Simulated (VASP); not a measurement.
PbTe: energy against volume

PbTe (rock salt, Fm-3m, 34.891 Å³/atom and stress up to 0.01 GPa in the relaxed cell, cube axes along x, y and z) under an equal strain ε along all three axes. r2SCAN in VASP (plane waves, PAW), 480 eV, 8×8×8 Γ-centred mesh, Gaussian smearing 0.05 eV; ions are relaxed, or left where forces stay under 0.02 eV/Å, within the symmetry of each cell.

Here V stands for volume and E for E less E0.

```
volume (Å³/atom)  E less E0 (meV/atom)  pressure (GPa)
----------------  --------------------  --------------
31.844                               ?               ?
32.839                           18.05            2.92
33.345                           10.03            2.11
33.855                            4.43            1.35
34.371                            1.12            0.65
34.891                            0.00            0.00
35.417                            0.95           -0.62
35.949                            3.86           -1.19
36.485                            8.63           -1.72
37.027                           15.17           -2.20
```

Fit E of the 9 rows that show it with the third-order Birch-Murnaghan form, a cubic in V^(-2/3). With u = V^(-2/3) - 0.0937, the rows have u = 0.0038154, 0.0028264, 0.0018546, 0.0008958, -0.0000464, -0.0009760, -0.0018931, -0.0027944, -0.0036837. Least squares gives E = 0.008 + 186.9·u + 1179151·u² + 2990806·u³. Residuals (row less fit): -0.002, 0.007, 0.001, -0.004, -0.002, 0.004, 0.000, 0.002, -0.001; standard error 0.004 (degrees of freedom: 5). Its minimum lies at u = -0.0000793, so V0 = (0.0936207)^(-3/2) = 34.91. There d²E/du² = 2357000 and d³E/du³ = 1.794e7, so B0 = (4/9) × 34.91^(-7/3) × 2357000 × 0.160218 = 42.1 GPa (the last factor turns the table's units into GPa).

**Question.** Predict the withheld E at V = 31.844 from the fit, and compare with the calculation.

**Answer.** u = 0.0058363, so E = 0.008 + 186.9 × 0.0058363 + 1179151 × 0.0058363² + 2990806 × 0.0058363³ = 41.858 meV/atom. The calculation gives 41.87 meV/atom, 0.012 meV/atom above the prediction (0.0 % of the range of E in the table). The row lies outside the fitted rows, so this is an extrapolation. The scatter of the fitted rows lies at the last printed digit.

Spin-orbit coupling is left out, which can shift these values for the heavy elements here. Other structures, which can take over under pressure, weren't tried. The same form fitted to the pressure column gives B0' = 4.5. Rows are the converged runs of the series near zero and its far end; series whose fitted rows scatter by over a few per cent of the range, as at a crossing or softening among them, aren't shown in this form.
